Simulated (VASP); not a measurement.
TiC: energy against volume

TiC (rock salt, Fm-3m, 10.178 Å³/atom and stress up to 0.10 GPa in the relaxed cell, cube axes along x, y and z) under an equal strain ε along all three axes. PBE in VASP (plane waves, PAW), 600 eV, 18×18×18 Γ-centred mesh, Methfessel-Paxton smearing 0.10 eV; ions are relaxed, or left where forces stay under 0.02 eV/Å, within the symmetry of each cell.

Here V stands for volume and E for E less E0.

```csv
volume (Å³/atom),E less E0 (meV/atom),pressure (GPa)
9.579,30.61,16.92
9.726,17.03,12.26
9.875,7.52,7.87
10.026,1.90,3.76
10.178,0.00,-0.10
10.331,1.66,-3.72
10.486,6.73,-7.10
10.642,15.04,-10.29
10.800,26.45,-13.27
11.121,?,?
```

Question: Using the third-order Birch-Murnaghan form, a cubic in V^(-2/3), estimate the missing E at V = 11.121 from the other rows, showing the fit.

Answer: With u = V^(-2/3) - 0.213, the rows have u = 0.008711, 0.006471, 0.004258, 0.002071, -0.000076, -0.002183, -0.004266, -0.006311, -0.008332. Least squares gives E = 0.004 + 94.86·u + 392351·u² + 66·u³. Residuals (row less fit): 0.007, -0.017, -0.001, 0.017, 0.001, -0.007, -0.010, 0.008, -0.001; standard error 0.013 (degrees of freedom: 5). Its minimum lies at u = -0.000121, so V0 = (0.212879)^(-3/2) = 10.18. There d²E/du² = 784700, so B0 = (4/9) × 10.18^(-7/3) × 784700 × 0.160218 = 249 GPa (the last factor turns the table's units into GPa). At the withheld row, u = -0.012289, so E = 0.004 + 94.86 × (-0.012289) + 392351 × (-0.012289)² + 66 × (-0.012289)³ = 58.091 meV/atom. The calculation gives 58.05 meV/atom, 0.041 meV/atom below the prediction (0.1 % of the range of E in the table). The row lies outside the fitted rows, so this is an extrapolation. From the scatter of the fitted rows alone, a prediction at this place has a standard error of 0.052 meV/atom, so the miss is 0.8 times that.

In a metal these values are sensitive to mesh and smearing; energies are taken to zero smearing, stresses follow the free energy. The runs aren't spin-polarised. Other structures, which can take over under pressure, weren't tried. The same form fitted to the pressure column gives B0' = 3.9. Rows are the converged runs of the series near zero and its far end; series whose fitted rows scatter by over a few per cent of the range, as at a crossing or softening among them, aren't shown in this form.
